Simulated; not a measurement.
Structure of amorphous Ge-Sb-Te (Ge20Sb20Te50) (periodic cell):

```xyz
90
Lattice="12.9083 0.3233 -0.3283 0.3233 12.9385 -0.1878 -0.3283 -0.1878 16.1482" Properties=species:S:1:pos:R:3 pbc="T T T"
Ge     4.2864     0.7576     0.1704
Ge     2.3065    11.5737     7.4945
Ge    11.7925     1.8391     8.7070
Ge     9.3511     3.4606    10.7801
Ge     2.9064     8.3897    12.6058
Ge     4.0732     0.7905     5.1092
Ge     4.3480     9.8724     4.5921
Ge    11.1319     0.7009     0.6923
Ge     7.4723     8.8368     4.9780
Ge     0.2215     9.4413     3.5640
Ge     7.6906     6.6355    14.4237
Ge     0.0986     9.4931    10.1842
Ge     1.4499     2.2670     1.9627
Ge     3.5484     2.5805    10.5479
Ge     5.6464     9.9616     0.5763
Ge     3.8958     4.6417     7.4187
Ge    10.3589     9.1065     7.7298
Ge     7.0764     4.2970    11.5497
Ge     5.3486     5.8262     1.9394
Ge     9.6314     2.3377     3.5348
Sb     1.1046    10.9062    15.7551
Sb     0.4362     5.1427    10.0244
Sb     1.0205     7.7419    15.9151
Sb    11.2078    11.6584     5.3231
Sb     2.8244     6.1419     3.3371
Sb     8.2424     6.7951     7.8647
Sb     7.9448     3.0050     1.1100
Sb     7.1638    12.3244     3.0662
Sb     6.1560     1.5258    10.4021
Sb    11.3826     0.1962    12.1671
Sb    10.4653     9.4731    13.6769
Sb     7.6681    10.8592     9.5947
Sb     6.3314    10.5361    12.3251
Sb     2.5860    12.5004    12.1509
Sb     1.6078     1.6882     8.2430
Sb    10.0586     5.8146    15.4508
Sb     5.1884     5.5344    13.7833
Sb     7.9465     1.7054     6.7852
Sb     1.7611     3.4820    15.3429
Sb    10.8353     6.1693     2.8665
Te     4.7751     1.8675     7.6562
Te     7.5022     9.3425    14.8621
Te     4.9912     3.5655     0.3774
Te     1.2674     0.4389     5.6587
Te     5.2238    11.4662     6.5765
Te     6.8383     4.4723     8.7385
Te     2.6192     9.0550     2.1526
Te     1.8668     9.4545     5.9114
Te     0.1791     9.8697    13.1078
Te    11.6200     9.2104     0.3213
Te     3.7466    10.8307    14.2443
Te     3.8503     1.7992    13.3000
Te     7.2997    13.0231     0.2710
Te     8.4177    11.7122     6.2054
Te     2.4754     3.3115     4.2585
Te    10.1647    12.4826     2.6286
Te     8.0478     6.0300     1.5341
Te     0.8997     4.3048     7.2702
Te     7.7193     9.2864     2.2810
Te     6.6751     2.3144     4.1715
Te     4.6965    12.0560    10.1159
Te     5.5480     7.6005    11.7863
Te     4.3823     7.1646     5.7356
Te    10.6253     4.5563     8.7222
Te     0.5987     2.3325    11.2801
Te     0.8379     5.4283     1.0581
Te     4.5855     7.3751    -0.1772
Te     0.2978     0.5337    14.7516
Te     4.1523    12.4812     2.3994
Te    11.2055     3.1770    12.7904
Te     7.1092     6.0025     5.2028
Te     9.7604    12.4857    13.8532
Te    10.0276     4.9402     5.2794
Te     1.8557     5.5724    13.2682
Te    10.2390     8.4824     4.7955
Te     0.2992     6.7702     4.6583
Te     0.8557    12.4790     2.2827
Te     2.8557     9.5355    10.0696
Te    10.8528     1.6841     5.9831
Te    12.5241    11.8386     8.0936
Te     6.1789     8.5915     8.6008
Te     8.6000     3.3663    14.4974
Te     8.5796     6.7259    11.8020
Te    10.1548     9.8130    10.5404
Te    12.7936     7.9440     7.8818
Te    11.5758     3.2915     1.6939
Te    11.3953     6.5020    12.8381
Te     9.2233     0.9869     9.7541
Te     6.5852     0.5886    13.2934
Te     3.5218     5.2520    10.0760
```

These are PBE-D3(BJ), scalar-relativistic without spin-orbit coupling, PAW (unnamed code default set, large-core Te) (plane waves to 420 eV) values and carry that method's errors.

It comes from a melt-quench run on a machine-learned potential (CHGNet), relaxed afterwards by DFT. The hot cell started wider than the set density and was brought back towards it in steps. It is the lowest in DFT energy of 4 quenches. It is a model cell: composition and starting density were chosen by hand, and all elements were melted together. The geometry includes D3(BJ) dispersion. Its density started from a set value of 5.75 and ended at 6.33 g/cm³. The simulated quench (nominally 20 K/ps over its main leg) is rapid and tends to freeze in more defects than a deposited or slowly cooled glass has. One small periodic cell is one sample of the glass; other quenches scatter about these values. Volume and shape were free in the relaxation. Stress components on the final sampling reach 0.8 GPa. On a 2×2×2 Γ-centred mesh force components of up to 0.50 eV/Å stay, since the relaxation ran on the zone centre alone.

Neighbours within Ge-Ge 2.85 Å, Ge-Sb 3.11 Å, Ge-Te 3.18 Å, Sb-Sb 3.34 Å, Sb-Te 3.42 Å, Te-Te 3.31 Å count as bonded.

Q: Give the coordination numbers, mean bond lengths and angles.

A: 
```json
{
 "Mean coordination of Ge": "4.05 (7 with 3, 8 with 4, 2 with 5, 3 with 6)",
 "Mean coordination of Sb": "5.00 (4 with 4, 12 with 5, 4 with 6)",
 "Mean coordination of Te": "3.70 (3 with 2, 17 with 3, 23 with 4, 6 with 5, 1 with 6)",
 "Mean Sb-Te bond": "3.069 Å (spread 0.157 Å, 90 counted)",
 "Mean Ge-Te bond": "2.873 Å (spread 0.128 Å, 73 counted)",
 "Mean Te-Te bond": "3.105 Å (spread 0.095 Å, 11 counted)",
 "Mean Ge-Sb bond": "2.851 Å (spread 0.098 Å, 6 counted)",
 "Bond angle at Ge": "mean 103.7°, spread 26.2°",
 "Bond angle at Sb": "mean 103.1°, spread 31.2°",
 "Bond angle at Te": "mean 103.3°, spread 27.0°"
}
```
